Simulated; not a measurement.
A stack in vacuum: Al-slab (2×2) on WSe2 (√3×√3), started at antiparallel, shifted by (2/3,1/3) (WSe2 trigonal-prismatic (1H); layers strained to one cell); the local minimum reached from one start, and another start can end elsewhere.

The numbers are results of PBE+D3(BJ) (plane waves to 420 eV, PAW), not measurements. Scalar-relativistic, without spin–orbit coupling; with elements this heavy it can move edges by tenths of an eV. Its k-point mesh 9×9×1, Fermi–Dirac width 0.05 eV. A dipole correction is on. The Al slab is only four atomic layers thick, so its work function and the barriers can differ from those of a thick Al contact.

Predict its spacing, binding and band alignment.


- gap between facing atomic planes = 2.85 Å
- step of the vacuum level across the stack (top less bottom) = -0.03 eV
- in-plane strain of Al-slab against the same thin slab relaxed alone = +3.2 %
- interaction energy of the frozen layers = -44.0 meV/Å²
- interaction energy without the D3 term at this geometry = -2.2 meV/Å²
- work functions of the lower and upper faces = 3.84 and 3.81 eV
- electron and hole barriers of WSe2, by shifting the isolated sheet's edges rigidly with the potential inside it = 0.40 and 1.23 eV
- work function of the Al slab alone, frozen as in the stack = 3.99 eV
- electron barrier by the Schottky–Mott rule, from the layers frozen as in the stack = 0.57 eV
